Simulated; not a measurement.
Starting geometry of a relaxation of a model of amorphous zirconia (Zr37O74), as an ab initio quench left it, thermal displacements included (the thermostat lags, so the frame can be far hotter than the set 300 K). It is a model cell: composition and starting density were chosen by hand, and all elements were melted together.

```
CELL_PARAMETERS angstrom
     11.22835     0.00000     0.00000
      0.00000    11.22835     0.00000
      0.00000     0.00000    11.22835
ATOMIC_POSITIONS crystal
  Zr 0.47014 0.71367 0.52535
  Zr 0.20927 0.22821 0.36089
  Zr 0.08884 0.08915 0.11450
  Zr 0.71734 0.76624 0.33566
  Zr 0.84559 0.46633 0.18689
  Zr 0.82515 0.55330 0.86850
  Zr 0.77408 0.11151 0.17643
  Zr 0.73069 0.55165 0.58095
  Zr 0.53289 0.29023 0.20258
  Zr 0.26234 0.21944 0.65118
  Zr 0.55537 0.07077 0.99738
  Zr 0.22326 0.93696 0.46309
  Zr 0.02867 0.43946 0.46797
  Zr 0.93316 0.95892 0.37144
  Zr 0.59989 0.59253 0.06217
  Zr 0.37604 0.54000 0.24883
  Zr 0.14116 0.42626 0.14556
  Zr 0.76450 0.28296 0.41907
  Zr 0.62556 0.77002 0.81992
  Zr 0.35145 0.30282 0.93589
  Zr 0.80221 0.93468 0.63976
  Zr 0.45073 0.51798 0.77070
  Zr 0.06145 0.70633 0.58192
  Zr 0.68213 0.26515 0.74683
  Zr 0.51896 0.03517 0.70651
  Zr 0.97842 0.81942 0.84229
  Zr 0.49146 0.99141 0.31485
  Zr 0.24456 0.01637 0.88868
  Zr 0.15319 0.50478 0.79937
  Zr 0.82913 0.05892 0.90181
  Zr 0.83632 0.83578 0.07477
  Zr 0.33743 0.82200 0.10705
  Zr 0.97377 0.17804 0.65394
  Zr 0.50521 0.34110 0.53842
  Zr 0.26963 0.77410 0.76928
  Zr 0.00674 0.28817 0.92532
  Zr 0.08822 0.70427 0.28027
  O  0.58657 0.10963 0.19586
  O  0.10740 0.26508 0.75146
  O  0.94448 0.80408 0.66304
  O  0.93776 0.01887 0.19226
  O  0.14605 0.16425 0.96332
  O  0.68797 0.72906 0.99091
  O  0.24090 0.76273 0.58334
  O  0.98883 0.48127 0.86439
  O  0.89303 0.37978 0.33879
  O  0.81279 0.84731 0.46499
  O  0.29435 0.61636 0.83252
  O  0.09147 0.68613 0.77703
  O  0.88058 0.31114 0.58186
  O  0.09053 0.50888 0.63099
  O  0.55334 0.61503 0.87950
  O  0.31040 0.17200 0.80915
  O  0.78915 0.87342 0.83001
  O  0.33090 0.36580 0.23620
  O  0.75518 0.47788 0.02972
  O  0.74873 0.65319 0.73131
  O  0.87774 0.22771 0.81116
  O  0.20077 0.96785 0.06548
  O  0.18674 0.05347 0.59631
  O  0.75645 0.42938 0.73903
  O  0.45973 0.72826 0.70063
  O  0.67225 0.43063 0.46985
  O  0.96139 0.93525 0.98405
  O  0.37132 0.96211 0.76544
  O  0.05666 0.82798 0.43273
  O  0.56997 0.26312 0.37375
  O  0.55855 0.92940 0.87669
  O  0.53777 0.47061 0.18683
  O  0.40895 0.91658 0.47131
  O  0.22778 0.82899 0.24716
  O  0.93205 0.78380 0.22802
  O  0.21841 0.58214 0.18156
  O  0.46445 0.43471 0.95811
  O  0.73262 0.62517 0.20928
  O  0.72284 0.31336 0.21101
  O  0.11253 0.39460 0.32329
  O  0.16034 0.23229 0.18781
  O  0.10468 0.04951 0.37232
  O  0.65875 0.22606 0.58106
  O  0.53336 0.36248 0.72387
  O  0.72557 0.91858 0.24163
  O  0.45117 0.94299 0.14927
  O  0.44391 0.17305 0.60768
  O  0.72396 0.07119 0.73087
  O  0.39057 0.60385 0.40786
  O  0.54757 0.81444 0.34915
  O  0.93037 0.14986 0.02700
  O  0.95950 0.02598 0.76942
  O  0.00911 0.55699 0.20355
  O  0.14741 0.90704 0.80272
  O  0.90403 0.04005 0.52741
  O  0.62337 0.90030 0.63566
  O  0.33991 0.09776 0.34084
  O  0.10362 0.61209 0.42908
  O  0.91123 0.69491 0.96242
  O  0.79571 0.12303 0.35301
  O  0.69998 0.18677 0.99580
  O  0.54248 0.17015 0.83776
  O  0.73111 0.98317 0.04239
  O  0.96601 0.38201 0.07546
  O  0.30383 0.40423 0.76313
  O  0.64766 0.69716 0.50810
  O  0.09724 0.26665 0.51557
  O  0.50440 0.53626 0.59653
  O  0.43574 0.19966 0.06044
  O  0.44774 0.68221 0.13226
  O  0.32228 0.83108 0.92983
  O  0.89298 0.56713 0.51976
  O  0.32113 0.31115 0.49590
  O  0.19120 0.40507 0.96214
```

Computed with PBE, scalar-relativistic without spin-orbit coupling (plane waves to 420 eV, PAW). Sampling: the zone centre alone; Fermi-Dirac width 0.02 eV; no spin polarisation. The cell is held.

Neighbours within Zr-Zr 3.41 Å, Zr-O 2.66 Å, O-O 1.58 Å count as bonded. Two cations that share two anions don't count as bonded, nor two that share one unless they lie closer than Zr-Zr 3.32 Å.

### Question
What does the relaxation do?

### Answer
The energy falls by 83 meV/atom in 11 steps, and the largest force component goes from 2.84 to 0.023 eV/Å. The run converged. Stress components of up to 2.2 GPa stay. Mean coordination at one set of cut-offs (metal atoms count anions alone where O, N, F or Cl are present): Zr 6.35 to 6.51, O 3.18 to 3.26.

### Question
Which 6 atoms move most, and how (Å, apart from the cell's own change and a common shift)?

### Answer

```csv
atom,dx,dy,dz
O42,-0.41,-0.43,-0.19
O60,0.34,0.11,-0.39
O46,-0.18,0.36,0.18
O79,0.06,0.07,-0.42
O105,-0.39,-0.09,-0.10
O51,0.34,-0.04,-0.23
```
